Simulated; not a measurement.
Take Pd in the fcc (Cu type) structure (space group Fm-3m, No. 225; relaxed with 0.1 eV smearing) as the base.

```
CELL_PARAMETERS angstrom
      0.00000     1.92070     1.92070
      1.92070     0.00000     1.92070
      1.92070     1.92070     0.00000
ATOMIC_POSITIONS crystal
  Pd 0.00000 0.00000 0.00000
```

Cartesian axes are those of the cell as printed.

All numbers come from LDA, no spin-orbit coupling.

Strains are applied to the cell and any free atomic positions relax.

One change was made to it. Results:

| quantity | base | after |
|---|---|---|
| energy relative to the base (free energy F) | 0 meV/atom | +1.2 meV/atom |

Task: Name the change that was made.
(A) tensor shear ε_xy = +0.29 %
(B) tensor shear ε_xy = +2.00 %
(C) tensor shear ε_xy = +0.86 %
(D) tensor shear ε_xy = +1.43 %

Result: C, tensor shear ε_xy = +0.86 %. The shortest interatomic distance falls from 2.716 Å to 2.693 Å. For comparison, the same distance in the other runs: tensor shear ε_xy = +1.43 % gives 2.677 Å; tensor shear ε_xy = +0.29 % gives 2.708 Å; tensor shear ε_xy = +2.00 % gives 2.662 Å.

Whether these cells are dynamically stable was not tested. The final runs are not spin-polarised.
